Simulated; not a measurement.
Consider a 32-atom cell of (Ga,In)(As,Sb) started in the zinc blende structure, site fractions Ga 0.500, In 0.500, As 0.562, Sb 0.438, short-range order -0.04 among the nearest mixed sites of the first mixed sublattice (0 is random, a negative value favours unlike neighbours), space group P1 at the end. Its start:

```yaml
crystal:
  lattice:
    - [-6.17150, 6.17192, 6.17159]
    - [6.17361, -6.17028, 6.17206]
    - [6.17201, 6.17079, -6.16995]
  atoms:
    - { symbol: In, position: [0.00183, 0.23828, 0.73604] }
    - { symbol: In, position: [0.01998, 0.49867, 0.49416] }
    - { symbol: Ga, position: [0.00500, 0.74006, 0.25119] }
    - { symbol: In, position: [0.25023, 0.99782, 0.75658] }
    - { symbol: Ga, position: [0.99945, 0.01688, 0.00984] }
    - { symbol: Ga, position: [0.22997, 0.23792, 0.47499] }
    - { symbol: Ga, position: [0.24460, 0.49725, 0.25978] }
    - { symbol: In, position: [0.50717, 0.77719, 0.75587] }
    - { symbol: Ga, position: [0.26611, 0.76552, 0.00934] }
    - { symbol: Ga, position: [0.49371, 0.98474, 0.48167] }
    - { symbol: In, position: [0.47388, 0.22458, 0.23265] }
    - { symbol: In, position: [0.75757, 0.50249, 0.76000] }
    - { symbol: In, position: [0.49974, 0.48789, 0.00568] }
    - { symbol: In, position: [0.74611, 0.76919, 0.51294] }
    - { symbol: Ga, position: [0.74820, 0.01269, 0.24508] }
    - { symbol: Ga, position: [0.75888, 0.24942, 0.01733] }
    - { symbol: Sb, position: [0.24529, 0.51089, 0.01488] }
    - { symbol: As, position: [0.25175, 0.74988, 0.76206] }
    - { symbol: Sb, position: [0.25173, 0.99966, 0.49209] }
    - { symbol: As, position: [0.51331, 0.24110, 0.00248] }
    - { symbol: As, position: [0.23701, 0.25360, 0.24485] }
    - { symbol: Sb, position: [0.47736, 0.49142, 0.73163] }
    - { symbol: As, position: [0.47956, 0.74418, 0.48632] }
    - { symbol: As, position: [0.76278, 0.01432, 0.01476] }
    - { symbol: As, position: [0.50763, 0.99318, 0.25016] }
    - { symbol: Sb, position: [0.73676, 0.22660, 0.75057] }
    - { symbol: Sb, position: [0.74939, 0.49501, 0.48750] }
    - { symbol: Sb, position: [0.02073, 0.77558, 0.01739] }
    - { symbol: Sb, position: [0.76420, 0.76955, 0.25266] }
    - { symbol: As, position: [0.00506, 0.00310, 0.77036] }
    - { symbol: As, position: [0.99422, 0.23616, 0.48140] }
    - { symbol: As, position: [0.00076, 0.49519, 0.23777] }
```

The mixing enthalpy is taken against the end members in the zinc blende type, relaxed in the same cell and mesh, weighted by the products of the site fractions.

Computed with PBE (plane waves to 420 eV, PAW). No spin–orbit coupling; with elements this heavy it can move edges by tenths of an eV. Its k-point mesh 3×3×3, Fermi–Dirac width 0.01 eV.

```tsv
end member	weight	volume per atom (Å³)	PBE gap (eV)
GaAs	0.281	23.70	0.16
GaSb	0.219	30.08	0.00
InAs	0.281	29.65	0.00
InSb	0.219	36.43	0.00
```

Question: Predict the alloy's volume, bond lengths, mixing enthalpy and gap.

Answer: 
- volume per atom = 29.29 Å³
- As–Ga bonds (within 1.22 times the sum of covalent radii) = 2.534 Å on average, from 2.507 to 2.579 (19)
- As–In bonds (within 1.22 times the sum of covalent radii) = 2.690 Å on average, from 2.658 to 2.729 (17)
- In–Sb bonds (within 1.22 times the sum of covalent radii) = 2.822 Å on average, from 2.779 to 2.870 (15)
- Ga–Sb bonds (within 1.22 times the sum of covalent radii) = 2.691 Å on average, from 2.643 to 2.736 (13)
- mixing enthalpy per site of the first mixed sublattice = 63 meV
- departure of the mean lattice parameter from Vegard's line = under 0.15 %, inside the noise of the relaxations
- PBE gap over the mesh and listed points off it = closed or nearly so
